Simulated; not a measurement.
**Worked example: self-consistent single point of SiRu (P2_13, 8 atoms in the cell) in the unnamed code**

Method: LDA (PW92), default PAW files made with PBE (plane waves; the unnamed code).

The input file:

Unnamed-code input:
```yaml
# SiRu
crystal:
  lattice:
    - [4.69874100, 0.00000000, 0.00000000]
    - [0.00000000, 4.69874100, 0.00000000]
    - [0.00000000, 0.00000000, 4.69874100]
  atoms:
    - { symbol: Ru, position: [0.13652000, 0.13652000, 0.13652000] }
    - { symbol: Ru, position: [0.63652000, 0.36348000, 0.86348000] }
    - { symbol: Ru, position: [0.86348000, 0.63652000, 0.36348000] }
    - { symbol: Ru, position: [0.36348000, 0.86348000, 0.63652000] }
    - { symbol: Si, position: [0.84240000, 0.84240000, 0.84240000] }
    - { symbol: Si, position: [0.34240000, 0.65760000, 0.15760000] }
    - { symbol: Si, position: [0.15760000, 0.34240000, 0.65760000] }
    - { symbol: Si, position: [0.65760000, 0.15760000, 0.34240000] }
kpoints:
  mp_grid: { grid: [5, 5, 5], shift: [0.5, 0.5, 0.5] }
hamiltonian:
  xc: lda
  pseudopotentials: { kind: paw }
scf:
  occupations: { method: gaussian, width: 0.0147 Ry }
output:
  forces: true
  eigenvalues: true
  stress: true
```

The program printed (abridged):

```
WARN basis.ecutwfc = 420 eV, the default
WARN dft: RAYON_NUM_THREADS=1 ignored (pool sized by the plan → 1); use --threads N
Pseudopotentials: kind: paw
Pseudopotential: Ru, paw, valence charge 16
Pseudopotential: Si, paw, valence charge 4
Crystal: 8 atoms, lattice volume = 103.740 Å³
Basis set: ecut = 420 eV, 2007 PW (Γ)
Bands: 48, of which v1, the nominal top of the filled ones, is band 40 counted from 1 (39 counted from 0)
Symmetry: 12 space group operations
Space group: P213 (ITA 198), of the structure as read, at distance tolerance 4.7e-5 Å
k-points: 11 of 125 (time reversal used)
PAW frozen core: Ru, regenerated for the run's functional, and the local potential with it
PAW frozen core: Si, regenerated for the run's functional, and the local potential with it
Initial density: superposition of atomic densities (neutral atoms: chi_scale 0, normalization atom), corrected by the library's trained network
Initial wavefunctions: pseudopotential atomic-orbital guess
Eigensolver: davidson
Functional: x = slater, c = lda
SCF iter   1: F=—  HF=-25473.215004 eV  |F-HF|=—  |Δ(HF+E_count)|=         —  Δρ=1.02e-2  dr2=5.59e-2  ethr=1.77e-3  ⟨swp⟩=5.6  Hψ=1931  notcnv=0
all-band conjugate gradients solve this SCF's bands
preconditioner: auto → Resta (q_TF=auto, 2.613 Å⁻¹)
SCF iter   2: F=—  HF=-25473.204160 eV  |F-HF|=—  |Δ(HF+E_count)|=   1.08e-2  Δρ=5.08e-3  dr2=1.40e-2  ethr=6.99e-5  ⟨swp⟩=1.3  Hψ=642  notcnv=0
SCF iter   3: F=—  HF=-25473.200854 eV  |F-HF|=—  |Δ(HF+E_count)|=   3.31e-3  Δρ=7.02e-4  dr2=3.51e-4  ethr=1.75e-5  ⟨swp⟩=2.0  Hψ=764  notcnv=0
SCF iter   4: F=—  HF=-25473.200756 eV  |F-HF|=—  |Δ(HF+E_count)|=   9.78e-5  Δρ=1.34e-4  dr2=1.17e-5  ethr=4.39e-7  ⟨swp⟩=2.0  Hψ=932  notcnv=0
SCF iter   5: F=—  HF=-25473.200737 eV  |F-HF|=—  |Δ(HF+E_count)|=   1.96e-5  Δρ=2.53e-5  dr2=3.91e-7  ethr=1.46e-8  ⟨swp⟩=2.2  Hψ=790  notcnv=0
SCF iter   6: F=-25473.200737 eV  HF=-25473.200737 eV  |F-HF|=1.70e-8  |Δ(HF+E_count)|=   9.65e-8  Δρ=5.25e-6  dr2=2.72e-8  ethr=1.25e-10  ⟨swp⟩=8.7  Hψ=2303  notcnv=0
SCF 1 converged in 6 iterations: F = -25473.200737 eV  dr2 = 2.72e-8
SCF converged after 6 iterations
Free energy (F): -25473.200737 eV
Harris-Foulkes:  -25473.200737 eV  (|F-HF|=1.70e-8)
Internal energy: -25473.144081 eV  (E = F + TS)
E sigma→0 (E₀):  -25473.172409 eV
Entropy (-TS):   -0.056656 eV (-7.082 meV/atom)
Fermi energy:    18.109011 eV
--- Per-component energies (eV) ---
  E_band       = -362.819398
  E_kinetic    = 2245.950039
  E_local      = -6982.933449  (includes V_loc(G=0)·N_el)
  E_nonlocal   = 1499.752701
  E_hartree    = 2473.142729
  E_xc         = -988.118961
  E_vxc        = -1158.465991  (∫ρ·V_xc dr)
  E_paw        = -15311.882381  (= ΣΔE_a)
  E_vpaw       = -913.393529  (= ΣTr[D̂ρ^β])
  E_aug_tail   = -0.000865  (compensation charges beyond the density's cutoff)
  E_ewald      = -8411.677957
  E_core_change = 2.624063  (= ΣΔE_core)
  E_smearing   = -0.056656  (= −TS)
  E_closure    = 0.000000  (closes the sum)
  Σ components = -25473.200737   (vs F -25473.200737, Δ=0.00e0)
--- Forces (eV/Å), atoms counted from 1 ---
  atom   1  Ru    -0.25547871    -0.25547871    -0.25547871
  atom   2  Ru    -0.25547871     0.25547871     0.25547871
  atom   3  Ru     0.25547871    -0.25547871     0.25547871
  atom   4  Ru     0.25547871     0.25547871    -0.25547871
  atom   5  Si    -0.26179365    -0.26179365    -0.26179365
  atom   6  Si    -0.26179365     0.26179365     0.26179365
  atom   7  Si     0.26179365    -0.26179365     0.26179365
  atom   8  Si     0.26179365     0.26179365    -0.26179365
  max |Σ_I F_I| component: 1.67e-16 eV/Å
--- Stress (GPa, compression-positive) ---
       -7.913809       0.000000       0.000000
        0.000000      -7.913809       0.000000
        0.000000       0.000000      -7.913809
  P = ⅓ Tr σ = -7.9138 GPa (-79.138 kbar)
  The stress holds the Pulay correction. Without it, at fixed plane waves, as pw.x and ABINIT print it: P = -7.9571 GPa
--- Band table (eV; the first three rows and the last of 11) ---
  k-point 0: bands = ["-54.4809", "-54.4402", "-54.4328", "-54.4273", "-24.8193", "-24.7943", "-24.7676", "-24.6339", "-24.6246", "-24.5991", "-24.5628", "-24.4346", "-24.4300", "-24.3933", "-24.3800", "-24.3678", "5.6815", "9.0882", "9.4788", [...]
  k-point 1: bands = ["-54.4740", "-54.4495", "-54.4313", "-54.4262", "-24.8256", "-24.8026", "-24.7356", "-24.6523", "-24.6456", "-24.6165", "-24.5248", "-24.4352", "-24.4147", "-24.4044", "-24.3863", "-24.3657", "6.2320", "8.3410", "9.5779", [...]
  k-point 2: bands = ["-54.4624", "-54.4624", "-54.4281", "-54.4281", "-24.8181", "-24.8181", "-24.6923", "-24.6923", "-24.6393", "-24.6393", "-24.4754", "-24.4754", "-24.4030", "-24.4030", "-24.3772", "-24.3772", "7.2141", "7.2141", "9.9630", [...]
  k-point 10: bands = ["-54.4453", "-54.4453", "-54.4453", "-54.4453", "-24.7760", "-24.7760", "-24.7760", "-24.7760", "-24.5561", "-24.5561", "-24.5561", "-24.5561", "-24.3717", "-24.3717", "-24.3717", "-24.3717", "8.9620", "8.9620", "8.9620", [...]
```

The run converged in 6 iterations.

The starting cell was generated: these elements placed on a structure prototype, without a prior relaxation; it need not be a known phase or ordering of this composition. Spin polarisation is off. With a pressure of about -8 GPa the cell is away from its equilibrium volume at this level. The unnamed code's pressure includes its estimate of the finite-basis (Pulay) stress.
